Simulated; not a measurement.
**A computed series for CdS: alloy series**

Base system: CdS in the wurtzite structure (space group P6_3mc, No. 186; a = 4.1962 Å, c = 6.8295 Å).

The other end (x = 1) is ZnS in the wurtzite structure (space group P6_3mc, No. 186): 20.18 Å³/atom, gap 2.08 eV.

Zn replaces a fraction x of Cd; each row is one arrangement (x, atoms in the cell, starting space group or random), fully relaxed.

Computed with plane-wave PAW DFT at the PBE level (unnamed code 420 eV), without spin-orbit coupling.

Notes on the quantities. bowing parameter b of this ordering: Eg = [1−x] Eg[0] + x Eg[1] − b x [1−x].

```csv
case,bowing parameter b of this ordering,mixing energy
"x(Zn) = 0.333, 12 atoms, R3",0.7 eV,+18 meV/atom
"x(Zn) = 0.333, 12 atoms, Cm",0.8 eV,+21 meV/atom
"x(Zn) = 0.5, 12 atoms, Cm (arrangement A)",0.8 eV,+21 meV/atom
"x(Zn) = 0.5, 12 atoms, Cm (arrangement B)",0.8 eV,+23 meV/atom
"x(Zn) = 0.667, 12 atoms, Cm",1.0 eV,+23 meV/atom
"x(Zn) = 0.75, 8 atoms, P3m1",1.7 eV,+23 meV/atom
"x(Zn) = 0.833, 12 atoms, R3",0.6 eV,+9 meV/atom
```

These are small ordered cells, not random alloys; other orderings at the same x differ. Whether these cells are dynamically stable was not tested.
